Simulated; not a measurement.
Starting structure for Cu on the 1x1 (110) surface of bcc Ta, one in a 2x2 cell, started at the site 'hollow Ta-Ta-Ta'.

```yaml
crystal:
  lattice:
    - [5.74873, 0.00000, 0.00000]
    - [-1.91624, 5.41995, 0.00000]
    - [0.00000, 0.00000, 26.50000]
  atoms:
    - { symbol: Ta, position: [0.25000, 0.25000, 0.37115] }
    - { symbol: Ta, position: [0.25000, 0.75000, 0.37115] }
    - { symbol: Ta, position: [0.75000, 0.25000, 0.37115] }
    - { symbol: Ta, position: [0.75000, 0.75000, 0.37115] }
    - { symbol: Ta, position: [0.00000, 0.00000, 0.45545] }
    - { symbol: Ta, position: [0.00000, 0.50000, 0.45545] }
    - { symbol: Ta, position: [0.50000, 0.00000, 0.45545] }
    - { symbol: Ta, position: [0.50000, 0.50000, 0.45545] }
    - { symbol: Ta, position: [0.25000, 0.25000, 0.54455] }
    - { symbol: Ta, position: [0.25000, 0.75000, 0.54455] }
    - { symbol: Ta, position: [0.75000, 0.25000, 0.54455] }
    - { symbol: Ta, position: [0.75000, 0.75000, 0.54455] }
    - { symbol: Ta, position: [0.00000, 0.00000, 0.62885] }
    - { symbol: Ta, position: [0.00000, 0.50000, 0.62885] }
    - { symbol: Ta, position: [0.50000, 0.00000, 0.62885] }
    - { symbol: Ta, position: [0.50000, 0.50000, 0.62885] }
    - { symbol: Cu, position: [0.18750, 0.31250, 0.72545] }
```

Computed with PBE (plane waves to 420 eV, PAW).

Set-up: 17 atoms, 6.8 Å thick at the start under the adsorbate (thin: gaps and levels are the slab's own); mesh 5x5x1; 0.1 eV smearing; dipole correction on; 8 atoms held, the rest relaxed; held to the start's symmetry, so lower structures may exist; no spin, no spin-orbit, no U, no dispersion correction. Held atoms (counted from 1): 1, 2, 3, 4, 5, 6, 7, 8.

**Question.** Which atoms move most when this structure relaxes, how far, and what energy is gained?

**Answer.** the energy falls by 0.88 eV. At the end it is bonded to 4 Ta. In PBE it is, or lies within 0.03 eV of, the lowest of the starts that converged. Moves over a fifth of the largest (Å, atoms counted from 1):

```csv
atom,Δx,Δy,Δz
Cu17,0.48,-0.34,-0.65
```

Path of the relaxation:

| step | E − E_final (eV) | largest force component (eV/Å) |
|---|---|---|
| 1 | 0.876 | 1.883 |
| 2 | 0.433 | 1.572 |
| 3 | 0.159 | 0.815 |
| 4 | 0.064 | 0.165 |
| 5 | 0.022 | 0.117 |
| 6 | 0.003 | 0.035 |
| 7 | 0.001 | 0.051 |
| 8 | 0.000 | 0.006 |
